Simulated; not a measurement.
Start from CaZrF$_{6}$ (space group Fm-3m, No. 225; a = 8.511 Å; a cell from a computed database, its experimental status unchecked). Axes: x, y, z lie along the cube axes.

Perturbation: the cell is compressed by 0.66 % along y with no lateral relaxation, atoms relaxed at fixed cell.

Levels (PAW): PBEsol (420 eV, no spin-orbit coupling); r2SCAN (500 eV, no spin-orbit coupling); HSE06 (420 eV, without spin-orbit coupling).

One geometry, relaxed with PBEsol, under each level:

| level | band gap | lowest conduction level above the VBM at special points | pressure |
|---|---|---|---|
| PBEsol | 7.01 eV | Γ 7.01 eV; X 7.04 eV; M 7.05 eV; S 7.15 eV | 0.40 GPa |
| r2SCAN | 7.76 eV | Γ 7.76 eV; X 7.78 eV; M 7.79 eV; S 7.88 eV | 1.07 GPa |
| HSE06 | ___ | ___ | – |

### Question
Give the withheld HSE06 results.

### Answer

- HSE06, band gap: 9.31 eV
- HSE06, lowest conduction level above the VBM at special points: Γ 9.31 eV; X 9.34 eV; M 9.35 eV

Single points use the geometry relaxed with PBEsol. Their cutoffs differ, which shifts pressures a little. The cells carry an imposed strain or load. No phonon test of stability was made. k-point labels follow each cell's own Brillouin zone.
